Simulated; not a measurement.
Starting structure for the (22-41) surface of WC-type MoN in its 1x1 cell (cut with top plane Mo, bottom plane N), outermost plane spacing 0.35 Å in the ideal cut.

```xyz
32
Lattice="4.9737 0.0000 0.0000 2.4869 5.8792 0.0000 0.0000 0.0000 27.0000" Properties=species:S:1:pos:R:3 pbc="T T T"
N      5.8027     4.4970     8.1048
Mo     2.4869     3.1149     8.4529
N      0.8290     1.7328     8.8009
Mo     2.4869     0.3506     9.1490
N      3.3158     4.8477     9.4971
Mo     4.9737     3.4656     9.8452
N      3.3158     2.0834    10.1932
Mo     4.9737     0.7013    10.5413
N      5.8027     5.1983    10.8894
Mo     2.4869     3.8162    11.2375
N      5.8027     2.4341    11.5856
Mo     2.4869     1.0519    11.9336
N      3.3158     5.5490    12.2817
Mo     4.9737     4.1668    12.6298
N      3.3158     2.7847    12.9779
Mo     4.9737     1.4026    13.3260
N      3.3158     0.0204    13.6740
Mo     2.4869     4.5175    14.0221
N      5.8027     3.1354    14.3702
Mo     2.4869     1.7532    14.7183
N      0.8290     0.3711    15.0664
Mo     4.9737     4.8681    15.4144
N      3.3158     3.4860    15.7625
Mo     4.9737     2.1039    16.1106
N      3.3158     0.7217    16.4587
Mo     2.4869     5.2188    16.8068
N      5.8027     3.8366    17.1548
Mo     2.4869     2.4545    17.5029
N      0.8290     1.0724    17.8510
Mo     4.9737     5.5694    18.1991
N      3.3158     4.1873    18.5471
Mo     4.9737     2.8052    18.8952
```

The numbers are results of PBE (plane waves to 420 eV, PAW), not measurements.

Set-up: 32 atoms, Mo16N16, 10.8 Å thick at the start; mesh 8x7x1; 0.1 eV smearing; dipole correction on; all atoms relaxed; no symmetry held; no spin, no spin-orbit, no U.

Problem. Which atoms move most when this structure relaxes, how far, and what energy is gained?

Solution. the energy falls by 2.27 eV. Moves over a fifth of the largest (Å, atoms counted from 1):

```
atom     Δx     Δy     Δz
----  -----  -----  -----
Mo2   -0.23   0.09   0.17
Mo32  -0.09   0.05  -0.21
Mo30  -0.13  -0.01  -0.17
N1    -0.05   0.07   0.17
N5    -0.03  -0.13   0.08
N3     0.11  -0.03   0.09
N29    0.02   0.13   0.01
N31    0.07  -0.08  -0.07
N7     0.03  -0.09  -0.06
Mo26   0.02   0.04   0.07
Mo4    0.01  -0.07   0.04
Mo6   -0.06  -0.04  -0.04
N27    0.05   0.06   0.02
Mo8    0.05  -0.02  -0.04
```

Path of the relaxation:

```tsv
step	E − E_final (eV)	largest force component (eV/Å)
1	2.267	3.046
2	0.444	1.074
3	0.063	0.357
5	0.003	0.093
6	0.001	0.082
7	0.000	0.020
8	0.000	0.020
```
